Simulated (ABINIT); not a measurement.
**How far to go with the k-point mesh: ZrO2 (I4mm, 3 atoms in the cell)**

```
CELL_PARAMETERS angstrom
      0.00000     2.55773     2.55773
      2.55773     0.00000     2.55773
      2.55773     2.55773     0.00000
ATOMIC_POSITIONS crystal
  Zr 0.00977 0.00977 0.99023
  O  0.25000 0.25000 0.25000
  O  0.75000 0.75000 0.75000
```

Level of theory: PBE, PAW (JTH v2.0 PBE PAW) (plane waves; ABINIT).

Base settings: pseudos = [Zr.GGA_PBE-JTH.xml, O.GGA_PBE-JTH.xml]; ecut = 48 Ry; pawecutdg = 96 Ry; pawxcdev = 0; ixc = 11; occopt = 3; tsmear = 0.00036749 Ha; ngkpt = 4 4 4; nshiftk = 1; shiftk = 0 0 0.

The second cell is the first with its lattice scaled by 0.98.

Only quantities that move along the ladder and can be compared are tabulated.

The count of work is k-points × plane waves × bands × iterations; it is no time. 

The starting cell has typed, rounded lattice constants, without a prior relaxation at this level. Its lattice was rescaled by up to half a per cent. One atom was moved a little off its site on purpose.

```tsv
ngkpt	free energy less the last step's (meV/atom)	energy of the compressed cell less the first (meV/atom)	pressure (GPa)	largest difference of a force vector from the last step's (eV/Å)	gap on the mesh (eV)	count of work / last
2 2 2	178.46	48.75	3.37	0.348	3.033	0.0023
3 3 3	1.20	31.50	-0.47	0.022	3.847	0.0065
4 4 4	0.11	31.77	-0.43	0.001	3.305	0.014
5 5 5	-0.08	31.81	-0.43	0.000	3.496	0.022
6 6 6	0.04	31.68	-0.42	0.000	3.305	0.036
7 7 7	0.01	31.72	-0.42	0.000	3.392	0.048
8 8 8	-0.01	31.76	-0.43	0.000	3.305	0.070
9 9 9	-0.02	31.77	-0.43	0.000	3.355	0.090
11 11 11	-0.01	31.75	-0.43	0.000	3.337	0.15
13 13 13	0.02	31.73	-0.42	0.000	3.328	0.23
14 14 14	0.00	31.74	-0.43	0.000	3.305	0.29
18 18 18	0.00	31.74	-0.43	0.000	3.305	0.58
22 22 22	0.00	31.73	-0.43	0.000	3.305	1.0
```

Coarsest ngkpt that holds the pressure within 0.2 GPa of the last step, with all finer ones: 3 3 3, at 0.0065 of the last step's count of work; the step before is off by 3.8 GPa.

Coarsest ngkpt that holds the energy of the compressed cell less the first within 2 meV/atom of the last step, with all finer ones: 3 3 3, at 0.0065 of the last step's count of work; the step before is off by 17 meV/atom.

The energy difference between the two cells stays within 1 meV/atom of the last step's from 3 3 3 on, the total only from 4 4 4 on: much of the error is common to both cells and cancels.

The gap on the mesh jumps up and down from mesh to mesh; it is no smooth measure of convergence.
